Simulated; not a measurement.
The starting structures come from a database of crystals and need not be the phases stable at ambient conditions.

 Where the default PAW files enter, the runs use the earlier of the program's two default sets.

Here is the system:

```
CELL_PARAMETERS angstrom
      4.72428     0.00000     0.00000
      0.00000     5.39245     0.00000
      2.36214    -1.42149     5.85553
ATOMIC_POSITIONS crystal
  V  0.38314 0.75266 0.71424
  V  0.61686 0.24734 0.28576
  V  0.09738 0.74734 0.28576
  V  0.90262 0.25266 0.71424
  O  0.67013 0.51755 0.78008
  O  0.32987 0.48245 0.21992
  O  0.45021 0.98245 0.21992
  O  0.54979 0.01755 0.78008
  O  0.86674 0.13158 0.40688
  O  0.13326 0.86842 0.59312
  O  0.27362 0.36842 0.59312
  O  0.72638 0.63158 0.40688
  O  0.11477 0.75000 0.00000
  O  0.88523 0.25000 0.00000
```

Space group of this cell: C2/c. The cell is taken as given; by r2SCAN its mean pressure is -12.5 GPa.

The current runs along the normal of the first two printed vectors. All runs by the program, plane waves and PAW, without spin-orbit coupling; the base is r2SCAN.

```csv
run,mean pressure (GPa),gap (eV),mid-gap κ (1/Å)
base,-12.5,1.42,0.244
all lengths scaled by 0.98,1.4,1.56,0.250
all lengths scaled by 1.02,-22.8,1.29,0.237
lda in place of r2scan,-18.7,1.14,0.221
"lengths across the current scaled by 0.98, ions clamped",-3.6,?,?
"lengths across the current scaled by 1.02, ions clamped",-19.6,?,?
"lengths along the current scaled by 0.97, ions clamped",-5.8,1.48,0.246
"lengths along the current scaled by 1.03, ions clamped",-17.8,1.36,0.242
pbesol in place of r2scan,-12.6,?,?
```

Task: What belongs in the gaps?

Result: 
- lengths across the current scaled by 0.98, ions clamped, gap (eV): 1.51
- lengths across the current scaled by 0.98, ions clamped, mid-gap κ (1/Å): 0.249
- lengths across the current scaled by 1.02, ions clamped, gap (eV): 1.33
- lengths across the current scaled by 1.02, ions clamped, mid-gap κ (1/Å): 0.239
- pbesol in place of r2scan, gap (eV): 1.18
- pbesol in place of r2scan, mid-gap κ (1/Å): 0.224
